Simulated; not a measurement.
**Worked example: self-consistent single point of FePO₄ (P3_121, 18 atoms in the cell) in the unnamed code**

Computed with PBEsol, default PAW files made with PBE (plane waves; the unnamed code).

This input was run:

Unnamed-code input:
```yaml
# FePO4
crystal:
  lattice:
    - [5.051130, 0.000000, 0.000000]
    - [-2.525565, 4.374407, 0.000000]
    - [0.000000, 0.000000, 11.287923]
  atoms:
    - { symbol: Fe, position: [0.457800, 0.000000, 0.333333], spin: 4.0 }
    - { symbol: Fe, position: [0.000000, 0.457800, 0.666667], spin: 4.0 }
    - { symbol: Fe, position: [0.542200, 0.542200, 0.000000], spin: 4.0 }
    - { symbol: P, position: [0.456200, 0.000000, 0.833333] }
    - { symbol: P, position: [0.000000, 0.456200, 0.166667] }
    - { symbol: P, position: [0.543800, 0.543800, 0.500000] }
    - { symbol: O, position: [0.414000, 0.316000, 0.396500] }
    - { symbol: O, position: [0.684000, 0.098000, 0.729833] }
    - { symbol: O, position: [0.902000, 0.586000, 0.063167] }
    - { symbol: O, position: [0.316000, 0.414000, 0.603500] }
    - { symbol: O, position: [0.098000, 0.684000, 0.270167] }
    - { symbol: O, position: [0.586000, 0.902000, 0.936833] }
    - { symbol: O, position: [0.412000, 0.265000, 0.875100] }
    - { symbol: O, position: [0.735000, 0.147000, 0.208433] }
    - { symbol: O, position: [0.853000, 0.588000, 0.541767] }
    - { symbol: O, position: [0.265000, 0.412000, 0.124900] }
    - { symbol: O, position: [0.147000, 0.735000, 0.791567] }
    - { symbol: O, position: [0.588000, 0.853000, 0.458233] }
kpoints:
  mp_grid:
    grid: [5, 5, 2]
hamiltonian:
  xc: pbesol
  pseudopotentials:
    kind: paw
magnetization:
  spin_polarized: true
scf:
  occupations:
    method: gaussian
    width: 0.136
output:
  forces: true
  eigenvalues: true
  stress: true
```

Output (repeated stretches shortened):

```
WARN the atoms were moved onto the symmetric positions of the space group found under crystal.symmetry.tolerance 1.0e-5 (fractional …
WARN basis.ecutwfc = 420 eV, the default
WARN dft: RAYON_NUM_THREADS=1 ignored (pool sized by the plan → 1); use --threads N
Pseudopotentials: kind: paw
Pseudopotential: Fe, paw, valence charge 16
Pseudopotential: P, paw, valence charge 5
Pseudopotential: O, paw, valence charge 6
Crystal: 18 atoms, lattice volume = 249.415 Å³
Basis set: ecut = 420 eV, 4951 PW (Γ), exchange–correlation on 72×72×160 points (8 copies of the dense FFT grid, shifted against one another)
Bands: 92, of which v1, the nominal top of the filled ones, is band 68 counted from 1 (67 counted from 0)
Symmetry: 6 space group operations
Space group: P3121 (ITA 152), of the structure as read, at distance tolerance 6.3e-5 Å
Magnetic group: BNS 152.33 (UNI 1263), of the structure as read, at distance tolerance 6.3e-5 Å
k-points: 10 of 50 (time reversal used)
PAW frozen core: Fe, regenerated for the run's functional, and the local potential with it
PAW frozen core: P, regenerated for the run's functional, and the local potential with it
PAW frozen core: O, regenerated for the run's functional, and the local potential with it
Initial density: superposition of atomic densities (chi_scale 0.1, normalization cell, long waves kept (reshape's long-wave potential 0.05 eV rms))
Starting moments: Σ|m| = 12 μB on 3 of 18 sites
Initial wavefunctions: pseudopotential atomic-orbital guess
Eigensolver: davidson
Functional: x = pbesol(κ = 0.804, μ = 0.12345679012345678), c = pbesol(β = 0.046)
SCF iter   1: F=—  HF=-22304.401972 eV  |F-HF|=—  |Δ(HF+E_count)|=         —  Δρ=7.88e-2 (↑7.88e-2 ↓4.88e-2)  dr2=3.85e1  dr2_m=1.81e0  M=14.819 μB ∫|m|=14.819 μB  β_m=0.30  ethr=3.10e-3  ⟨swp⟩=6.5  Hψ=7904  notcnv=0  defer=218
Mixer restart at iter 1: flushing history
all-band conjugate gradients solve this SCF's bands
preconditioner: auto → Resta (q_TF=auto, 2.463 Å⁻¹)
spin=Collinear: Resta preconditioning applied to the charge; magnetization (m = ρ↑ − ρ↓) channel mixes plain (no charge-response kernel on spin).
SCF iter   2: F=—  HF=-22300.677405 eV  |F-HF|=—  |Δ(HF+E_count)|=    3.72e0  Δρ=4.06e-2 (↑4.06e-2 ↓2.74e-2)  dr2=7.14e0  dr2_m=1.22e0  M=15.000 μB ∫|m|=15.002 μB  β_m=0.38  ethr=3.10e-3  ⟨swp⟩=3.5  Hψ=3880  notcnv=0  defer=289
   [... lines left out ...]
SCF iter   9: F=—  HF=-22299.238413 eV  |F-HF|=—  |Δ(HF+E_count)|=   1.82e-4  Δρ=6.91e-5 (↑6.91e-5 ↓6.26e-5)  dr2=2.75e-5  dr2_m=5.80e-7  M=15.000 μB ∫|m|=15.026 μB  β_m=0.79  ethr=4.15e-7  ⟨swp⟩=2.0  Hψ=2669  notcnv=0  defer=287
SCF iter  10: F=—  HF=-22299.238418 eV  |F-HF|=—  |Δ(HF+E_count)|=   5.04e-6  Δρ=1.29e-5 (↑1.29e-5 ↓1.19e-5)  dr2=9.38e-7  dr2_m=1.31e-7  M=15.000 μB ∫|m|=15.026 μB  β_m=0.90  ethr=2.03e-8  ⟨swp⟩=2.5  Hψ=2918  notcnv=0  defer=287
SCF iter  11: F=—  HF=-22299.238420 eV  |F-HF|=—  |Δ(HF+E_count)|=   1.88e-6  Δρ=5.33e-6 (↑3.45e-6 ↓5.33e-6)  dr2=2.13e-7  dr2_m=5.67e-9  M=15.000 μB ∫|m|=15.026 μB  β_m=0.95  ethr=6.94e-10  ⟨swp⟩=2.1  Hψ=2929  notcnv=0  defer=287
SCF iter  12: F=-22299.238421 eV  HF=-22299.238421 eV  |F-HF|=6.20e-8  |Δ(HF+E_count)|=   2.91e-7  Δρ=3.31e-6 (↑3.31e-6 ↓3.01e-6)  dr2=7.76e-8  dr2_m=1.34e-9  M=15.000 μB ∫|m|=15.026 μB  ethr=7.41e-11  ⟨swp⟩=14.6  Hψ=11480  notcnv=0
SCF 1 converged in 12 iterations: F = -22299.238421 eV  dr2 = 7.76e-8
WARN: an SCF from ferrimagnetic starting moments (-4.00, 4.00, 4.00, 0.00, 0.00, 0.00, 0.00, 0.00, 0.00, 0.00, 0.00, 0.00, 0.00, 0.00, 0.00, 0.00, 0.00, 0.00 …
this state was not tested for a lower state beside it, because too few of the mixer's solves of this state at the end of the SCF gave a reading for the test …
SCF converged after 12 iterations
Magnetization: 15.0000 μB (75.0000 up, 60.0000 down)
Absolute magnetization: 15.0260 μB (∫|ρ↑−ρ↓|, with the PAW one-centre terms)
Spin contamination: 0.0137 ħ² per cell (⟨S²⟩ above its minimum at these occupations)
Per-site moments (μB): [3.602078, 3.602078, 3.602078, 0.019057, 0.019057, [...]
Free energy (F): -22299.238421 eV
Harris-Foulkes:  -22299.238421 eV  (|F-HF|=6.20e-8)
Internal energy: -22299.238421 eV  (E = F + TS)
E sigma→0 (E₀):  -22299.238421 eV
Fermi energy:    4.449092 eV
--- Per-component energies (eV) ---
  E_band       = -1769.805069
  E_kinetic    = 3358.856216
  E_local      = -16675.794509  (includes V_loc(G=0)·N_el)
  E_nonlocal   = 1355.626243
  E_hartree    = 6641.273334
  E_xc         = -1399.006895
  E_vxc        = -1744.758479  (∫ρ·V_xc dr)
  E_paw        = -7502.419475  (= ΣΔE_a)
  E_vpaw       = -1346.348495  (= ΣTr[D̂ρ^β])
   [... lines left out ...]
  max |Σ_I F_I| component: 1.27e-16 eV/Å
--- Stress (GPa, compression-positive) ---
        1.186316       0.000000       0.000000
        0.000000       1.186316      -0.000000
        0.000000       0.000000       1.792612
  P = ⅓ Tr σ = 1.3884 GPa (13.884 kbar)
  The stress holds the Pulay correction. Without it, at fixed plane waves, as pw.x and ABINIT print it: P = 0.7401 GPa
--- Band table (eV; the first three rows and the last of 20) ---
  k-point 0 ↑: bands = ["-86.0382", "-86.0382", "-86.0382", "-52.2109", "-52.2109", "-52.2109", "-52.1696", "-52.1696", "-52.1696", "-52.1242", "-52.1242", "-52.1242", "-17.4210", "-17.2858", "-17.2858", "-14.9375", "-14.9375", "-14.7978", [...]
  k-point 1 ↑: bands = ["-86.0382", "-86.0382", "-86.0382", "-52.2109", "-52.2109", "-52.2109", "-52.1696", "-52.1696", "-52.1696", "-52.1242", "-52.1242", "-52.1242", "-17.3779", "-17.3779", "-17.2362", "-14.9942", "-14.8381", "-14.8381", [...]
  k-point 2 ↑: bands = ["-86.0382", "-86.0382", "-86.0382", "-52.2109", "-52.2109", "-52.2109", "-52.1696", "-52.1696", "-52.1696", "-52.1242", "-52.1242", "-52.1242", "-17.3816", "-17.2731", "-17.2662", "-14.9474", "-14.9274", "-14.8110", [...]
  k-point 9 ↓: bands = ["-81.3727", "-81.3727", "-81.3727", "-47.6483", "-47.6483", "-47.6483", "-47.6070", "-47.6070", "-47.6070", "-47.5867", "-47.5867", "-47.5867", "-16.9933", "-16.9643", "-16.9622", "-14.6490", "-14.5887", "-14.5806", [...]
```

The run converged in 12 iterations.

The starting cell comes from a database of published, mostly measured structures (it also holds non-ambient and calculated ones), without a prior relaxation at this level. Its lattice was rescaled by a random factor within 2.5 % of one. The magnetic order is the one reached from the typed start; others were not searched systematically. The program warned that, by what it read of turns of the moments, another magnetic order lies lower. The unnamed code's pressure includes its estimate of the finite-basis (Pulay) stress. Without the estimate this run gives 0.74 GPa.

Cost on one core of a shared machine: roughly 40 s.
